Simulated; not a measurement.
System: Fe₂Si (P-3m1, No. 164; start mp-22787). Method: PBE (plane waves, PAW).

Numerical settings: plane-wave cutoff 500 eV, spin-polarised start, scalar-relativistic PAW data made under PBE.

Cell (relaxed at this level):

Space group P-3m1 (No. 164); a = b = 3.9264 Å, c = 4.8341 Å, α = β = 90.00°, γ = 120.00°

```
atom  site  symmetry       x       y       z
----  ----  --------  ------  ------  ------
Fe      2d       3m.  0.6667  0.3333  0.3216
Fe      1b      -3m.  0.0000  0.0000  0.5000
Fe      1a      -3m.  0.0000  0.0000  0.0000
Si      2d       3m.  0.3333  0.6667  0.1805
```

Problem. Estimate the magnetic moment (largest site, within a sphere) that the calculation returns.

Solution. 
- magnetic moment (largest site, within a sphere) = 2.56 μB

Note: the run started with the Fe 1a moment opposed to the other Fe moments and ended with all Fe moments parallel (2.56 μB on 1b, 0.73 μB on 2d, 0.16 μB on 1a); other magnetic orders were not searched for, so a lower state may exist; the relaxation could not lower the start's symmetry, so the cell can be a saddle point above a distorted one.

Moments are spin moments.

The computed numbers hold no vibrational or temperature effects.

A start named mp-… is a Materials Project structure, which can be a computed phase never made.

The program is an electronic-structure code.
